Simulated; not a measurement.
A computed series for BeTe: response to strain

Take BeTe in the zinc blende structure (space group F-43m, No. 216; a = 5.6568 Å) as the base. Axes: x, y, z lie along the cube axes.

Strains are applied to the cell and any free atomic positions relax; under biaxial strain the out-of-plane vector relaxes too.

Computed with Kohn–Sham DFT with the r2SCAN functional, run with PAW and 500 eV plane waves, no spin-orbit coupling.

Candidates:
(a) biaxial strain +0.42 %, plane normal [111], relaxed out of plane
(b) biaxial strain +2.08 %, plane normal [111], relaxed out of plane
(c) biaxial strain +0.83 %, plane normal [111], relaxed out of plane
(d) biaxial strain +2.50 %, plane normal [111], relaxed out of plane
(e) biaxial strain +1.67 %, plane normal [111], relaxed out of plane

Order them by out-of-plane strain, highest first.

(a) biaxial strain +0.42 %, plane normal [111], relaxed out of plane (-0.15 %), (c) biaxial strain +0.83 %, plane normal [111], relaxed out of plane (-0.30 %), (e) biaxial strain +1.67 %, plane normal [111], relaxed out of plane (-0.61 %), (b) biaxial strain +2.08 %, plane normal [111], relaxed out of plane (-0.76 %), (d) biaxial strain +2.50 %, plane normal [111], relaxed out of plane (-0.91 %)

Stability against distortions was not tested.
